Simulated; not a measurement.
Consider a 16-atom cell of Ga(P,Sb) started in the zinc blende structure, site fractions P 0.875, Sb 0.125, short-range order -0.14 in the first shell of the mixed sites (0 is random, a negative value favours unlike neighbours), space group F-43m at the end, an ordered arrangement that its symmetry holds. Its start:

```xyz
16
Lattice="0.0000 5.5818 5.5818 5.5818 0.0000 5.5818 5.5818 5.5818 0.0000" Properties=species:S:1:pos:R:3 pbc="T T T"
Ga     0.1011     0.1011    -0.1011
Ga     2.6897     2.6897    -0.1011
Ga     2.8021    -0.0112     2.7797
Ga     5.6829     2.6897     2.8920
Ga    -0.0112     2.8021     2.7797
Ga     2.6897     5.6829     2.8920
Ga     2.8021     2.8021     5.5930
Ga     5.5705     5.5705     5.5930
P      1.3954     1.3954     1.4281
Sb     4.1863     4.1863     1.3954
P      4.1536     1.3954     4.1863
P      6.9772     4.2190     4.1863
P      1.3954     4.1536     4.1863
P      4.2190     6.9772     4.1863
P      4.1863     4.1863     6.9772
P      6.9772     6.9772     6.9445
```

The mixing enthalpy is taken against the end members in the zinc blende type, relaxed in the same cell and mesh.

The numbers are results of PBE (plane waves to 420 eV, PAW), not measurements. Spin–orbit coupling is left out; with elements this heavy it can move edges by tenths of an eV. Its k-point mesh 4×4×4, Fermi–Dirac width 0.01 eV.

| end member | weight | volume per atom (Å³) | PBE gap (eV) |
|---|---|---|---|
| GaP | 0.875 | 20.88 | 1.57 |
| GaSb | 0.125 | 30.08 | 0.00 |

Q: Predict the alloy's volume, bond lengths, mixing enthalpy and gap.

A: The volume per atom is 21.89 Å³, the Ga–P bonds comes out as 2.405 Å on average, from 2.381 to 2.425 (28) and the Ga–Sb bonds comes out as 2.555 Å on average, from 2.555 to 2.555 (4). The mixing enthalpy per site of the mixed sublattice is 80 meV and the departure of the mean lattice parameter from Vegard's line is under 0.15 %, inside the noise of the relaxations. The PBE gap over the mesh and listed points off it is 0.69 eV.
